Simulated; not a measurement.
Start from CuI in the wurtzite structure (space group P6_3mc, No. 186).

```cif
data_Cu2I2
_chemical_formula_sum 'Cu2 I2'
_space_group_name_H-M_alt 'P63mc'
_space_group_IT_number 186
_space_group_name_Hall 'P 6c -2c'
_cell_length_a 4.18699
_cell_length_b 4.18699
_cell_length_c 6.89779
_cell_angle_alpha 90.000
_cell_angle_beta 90.000
_cell_angle_gamma 120.000
loop_
_atom_site_label
_atom_site_type_symbol
_atom_site_symmetry_multiplicity
_atom_site_Wyckoff_symbol
_atom_site_fract_x
_atom_site_fract_y
_atom_site_fract_z
_atom_site_occupancy
Cu1 Cu 2 b 0.33333 0.66667 0.37373 1
I1 I 2 b 0.33333 0.66667 0.00127 1
```

Method: PBEsol (plane waves to 420 eV, PAW, no spin-orbit coupling).

Base values:

| Item | Result |
|---|---|
| Gap between the host's bands | 1.22 eV |

The change: 0.733 electrons added to each cell, a density of 7.0×10^21 cm⁻³, with a uniform compensating background at fixed cell and a 300 K Fermi–Dirac width.

Question: Estimate the effect on the Fermi level from band edge and gap between the host's bands.

Answer: The Fermi level relative to the doped band's edge (positive inside the band; to 0.05 eV) amounts to +1.45 eV; the gap between the host's bands decreases by 0.15 eV, from 1.22 eV to 1.07 eV.

Carriers are added with a uniform compensating background; total energy and stress of such cells depend on the potential's zero and are not compared; many-body gap narrowing is missing at this level. Spin-orbit coupling, missing from the scalar runs, can matter with I. No phonon test of stability was made. All final runs are without spin polarisation. This is not the structure that CuI has at room temperature and ambient pressure.

The program is a code for electronic structure.
